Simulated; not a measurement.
## Several settings converged on the (110) slab of Na (cut from a parent of space group no. 229; 4 atoms in the cell)

```
Na
1.0
    3.70771     0.00000     0.00000
   -4.94362     3.49567     0.00000
    0.00000     0.00000    23.08199
Na
4
Cartesian
  1.23591   1.74783   7.00001
  0.00000   0.00000  10.02730
 -2.47181   1.74783  13.05469
  0.00000   0.00000  16.08199
```

Base method: PBE (plane waves, PAW).

Base settings: basis.ecutwfc = 420 eV; kpoints.mp_grid.grid = 12 12 1; hamiltonian.xc = pbe; hamiltonian.pseudopotentials = {kind: paw} (the program's default PAW files); scf.occupations.method = fermi_dirac; scf.occupations.width = 0.1 eV.

The count of work is k-points × plane waves × bands × iterations; it is no time. 

**The vacuum**

The mesh stays at the base's, so the ladder's end is converged at best in this setting alone.

Only quantities that move along the ladder and can be compared are tabulated.

| vacuum between outermost atoms (Å) | free energy less the last step's (meV/atom) | largest difference of a force vector from the last step's (eV/Å) | count of work / last |
|---|---|---|---|
| 3.0 | -108.82 | 0.042 | 0.31 |
| 4.0 | -71.68 | 0.140 | 0.44 |
| 5.0 | -30.71 | 0.072 | 0.36 |
| 6.0 | -8.36 | 0.017 | 0.45 |
| 7.0 | -1.14 | 0.002 | 0.41 |
| 8.0 | 0.24 | 0.004 | 0.44 |
| 10.0 | 0.24 | 0.001 | 0.49 |
| 12.0 | 0.07 | 0.000 | 0.54 |
| 14.0 | 0.02 | 0.000 | 0.59 |
| 17.0 | 0.00 | 0.000 | 0.67 |
| 20.0 | 0.00 | 0.000 | 0.74 |
| 25.0 | 0.00 | 0.000 | 0.87 |
| 30.0 | 0.00 | 0.000 | 1.0 |

Smallest vacuum between outermost atoms (Å) that holds the forces within 0.02 eV/Å of the last step, with all finer ones: 6.0, at 0.45 of the last step's count of work; the step before is off by 0.072 eV/Å.

Smallest vacuum between outermost atoms (Å) that holds the free energy within 0.5 meV/atom of the last step, with all finer ones: 8.0, at 0.44 of the last step's count of work; the step before is off by 1.1 meV/atom.

**The plane-wave cutoff**

The mesh stays at the base's, so the ladder's end is converged at best in this setting alone.

Only quantities that move along the ladder and can be compared are tabulated.

```tsv
basis.ecutwfc	free energy less the last step's (meV/atom)	largest difference of a force vector from the last step's (eV/Å)	count of work / last
210 eV	2026.17	0.025	0.14
250 eV	428.16	0.006	0.19
295 eV	60.90	0.001	0.20
355 eV	2.58	0.000	0.28
420 eV	0.80	0.000	0.35
505 eV	0.25	0.000	0.46
630 eV	0.04	0.000	0.65
840 eV	0.00	0.000	1.0
```

Coarsest basis.ecutwfc that holds the forces within 0.005 eV/Å of the last step, with all finer ones: 295 eV, at 0.20 of the last step's count of work; the step before is off by 0.006 eV/Å.

Coarsest basis.ecutwfc that holds the free energy within 0.5 meV/atom of the last step, with all finer ones: 505 eV; the step before is off by 0.80 meV/atom.

**The depth of the slab**

On the (110) slab of Na (cut from a parent of space group no. 229; 1 atoms in the cell), and deeper slabs.

Surface energy = (E_slab − N e_bulk)/2A, with e_bulk from the bulk crystal on its finest mesh (286 k-points); errors per atom of slab and bulk, whose meshes differ, grow with N.

The mesh stays at the base's, so the ladder's end is converged at best in this setting alone.

Only quantities that move along the ladder and can be compared are tabulated.

| atoms | unrelaxed surface energy (J/m²) | count of work / last |
|---|---|---|
| 1 | 0.191 | 0.057 |
| 2 | 0.203 | 0.099 |
| 3 | 0.210 | 0.16 |
| 4 | 0.206 | 0.23 |
| 5 | 0.209 | 0.38 |
| 6 | 0.204 | 0.50 |
| 8 | 0.205 | 0.81 |
| 9 | 0.205 | 1.0 |

Smallest size that holds the unrelaxed surface energy within 0.01 J/m² of the last step, with all finer ones: 2, at 0.099 of the last step's count of work; the step before is off by 0.013 J/m².

On the base run: the starting cell has typed, rounded lattice constants, without a prior relaxation at this level. The slab is cut from that crystal, and its faces are unrelaxed. Its lattice was rescaled by up to half a per cent.

Left out of this page: 1 run of the series outside the window shown, repeating another row's setting, or not comparable.

Keys are those of the program.
